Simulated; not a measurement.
Start of a relaxation of GaN-ML on MoSe2 (MoSe2 trigonal-prismatic (1H); GaN-ML a predicted or substrate-bound sheet, here free; layers strained to one cell):

```yaml
crystal:
  lattice:
    - [3.28228, 0.00000, 0.00000]
    - [-1.64114, 2.84254, 0.00000]
    - [0.00000, 0.00000, 24.69000]
  atoms:
    - { symbol: Se, position: [0.66667, 0.33333, 0.36452] }
    - { symbol: Mo, position: [0.33333, 0.66667, 0.43216] }
    - { symbol: Se, position: [0.66667, 0.33333, 0.49980] }
    - { symbol: Ga, position: [0.33333, 0.66667, 0.63548] }
    - { symbol: N, position: [0.66667, 0.33333, 0.63548] }
```

All values below come from PBE+D3(BJ) (plane waves to 420 eV, PAW). No spin–orbit coupling; the runs are not spin-polarised. Its k-point mesh 12×12×1, Fermi–Dirac width 0.01 eV. A dipole correction is on.

Held fixed: the whole cell; free forces relaxed under 0.012 eV/Å.

Q: What does it relax into, and how much energy is released?

A: The energy falls by 0.014 eV, and the end has space group P3m1, which the start had and the run cannot lower; the largest move of an atom within the cell is 0.154 Å (N5).

```yaml
crystal:
  lattice:
    - [3.28228, 0.00000, 0.00000]
    - [-1.64114, 2.84254, 0.00000]
    - [0.00000, 0.00000, 24.69000]
  atoms:
    - { symbol: Se, position: [0.66667, 0.33333, 0.36038] }
    - { symbol: Mo, position: [0.33333, 0.66667, 0.42821] }
    - { symbol: Se, position: [0.66667, 0.33333, 0.49605] }
    - { symbol: Ga, position: [0.33333, 0.66667, 0.64109] }
    - { symbol: N, position: [0.66667, 0.33333, 0.64171] }
```
